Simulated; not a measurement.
Input:

```
Hf
1.0
    3.12390     0.00000     0.00000
   -1.56195     2.77474     0.00000
    0.00000     0.00000     5.07257
Hf
2
Direct
  0.66315   0.32630   0.75000
  0.33685   0.67370   0.25000
```

No spin polarisation.

Level of theory: PBE, PAW, 420 eV (scalar-relativistic without spin-orbit coupling). Settings: 21×21×12 k-points, 0.1 eV Fermi–Dirac smearing.

Q: Predict the band gap, space group and stress.

A: The band gap is zero and the space group is Cmcm (No. 63). The stress (xx, yy, zz, yz, xz, xy; compression positive) is (4.7, 1.9, 1.7, 0.0, 0.0, 0.0) GPa.

The cells carry an imposed strain or load. Whether these cells are dynamically stable was not tested. All final runs are without spin polarisation. The cell was made from Hf in the hcp (Mg type) structure (space group P6_3/mmc, No. 194) by this change: uniaxial strain ε_xx = −2.50 %.
